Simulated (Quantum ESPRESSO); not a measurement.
## Quick settings and what they miss: Na (I-43d, 8 atoms in the cell)

Self-consistent single point.

```
Na
1.0
    4.29524     4.29524     4.29524
   -4.29524     4.29524     4.29524
   -4.29524    -4.29524     4.29524
Na
8
Direct
  0.50000   0.00000   0.45134
  0.04866   0.95134   0.54866
  0.00000   0.04866   0.00000
  0.45134   0.50000   0.50000
  0.54866   0.45134   0.04866
  0.50000   0.00000   0.95134
  0.95134   0.50000   0.50000
  0.00000   0.54866   0.00000
```

Method of the run: PBEsol, SSSP 1.1.2 precision (PBE) pseudopotentials (plane waves; Quantum ESPRESSO 7.5).

Base settings: ecutwfc = 75 Ry; occupations = smearing; smearing = cold; degauss = 0.0099958 Ry; input_dft = pbesol; potentials = {Na: Na_ONCV_PBE-1.0.oncvpsp.upf}; K_POINTS = automatic 5 5 5 0 0 0; conv_thr = 1e-08 Ry; mixing_beta = 0.3.

Tight run (finer mesh or higher cutoff; not a proven limit): ecutwfc: 75 Ry → 105 Ry; conv_thr: 1e-08 Ry → 7.3e-11 Ry; K_POINTS: automatic 5 5 5 0 0 0 → automatic 7 7 7 0 0 0. It gave Fermi level (on the code's own zero) 1.61 eV; pressure -0.51 GPa; largest force (vector length) 0.033 eV/Å.

Quick runs, as changes from the base:
- A: the base itself
- B: ecutwfc: 75 Ry → 20 Ry; smearing: cold → gauss; degauss: 0.0099958 Ry → 0.019992 Ry; input_dft: pbesol → default; pseudopotentials: {Na: Na_ONCV_PBE-1.0.oncvpsp.upf} → {Na: na_lda_v1.5.uspp.F.UPF}; K_POINTS: automatic 5 5 5 0 0 0 → automatic 2 2 2 0 0 0; ecutrho: default → 100 Ry [LDA (PZ)]
- C: ecutwfc: 75 Ry → 45 Ry; conv_thr: 1e-08 Ry → 7.3e-05 Ry; K_POINTS: automatic 5 5 5 0 0 0 → automatic 3 3 3 1 1 1
- D: ecutwfc: 75 Ry → 24 Ry; input_dft: pbesol → default; pseudopotentials: {Na: Na_ONCV_PBE-1.0.oncvpsp.upf} → {Na: na_lda_v1.5.uspp.F.UPF}; K_POINTS: automatic 5 5 5 0 0 0 → automatic 6 6 6 0 0 0; ecutrho: default → 120 Ry [LDA (PZ)]

Energies are extrapolated to zero smearing width, which holds to low order in the width alone (under cold and Methfessel-Paxton smearing the free energy itself is taken).

Dashes: energy of B, D, another energy zero; time of B, C, under 30 s; force miss of C, which ran on the inverted copy of the cell, so that its force vectors point the other way (its largest force is 0.034 eV/Å).

† marks runs with another functional, U, potentials or spin treatment: their distance from the tight run is not a convergence error alone. The huge negative pressures of B and D, though, come mostly from their low cutoffs (Pulay stress), not from LDA.

The count of work is k-points × plane waves × bands × iterations; it is no time. Core times come from one kind of shared machine and are given to one figure; runs under 30 s give none.

The starting cell comes from a database of computed structures (which also holds hypothetical and non-ambient phases and stackings), without a prior relaxation at this level. Its lattice was rescaled by a random factor within 2.5 % of one.

```
run  energy less tight (meV/atom)  pressure less tight (GPa)  largest miss in a force vector (eV/Å)  count of work / tight  core time / tight (rough)
---  ----------------------------  -------------------------  -------------------------------------  ---------------------  -------------------------
A                            10.4                      -0.11                                  0.000                   0.23                        0.2
B†                              –                     -90.23                                  0.002                  0.013                          –
C                            28.3                      -0.29                                      –                  0.031                          –
D†                              –                     -29.76                                  0.005                  0.068                       0.06
```

Among the runs at the tight run's level, the energy misses run from 10.4 to 28.3 meV/atom.

Left out of this page: 2 runs of the series outside the window shown, repeating another row's setting, or not comparable.
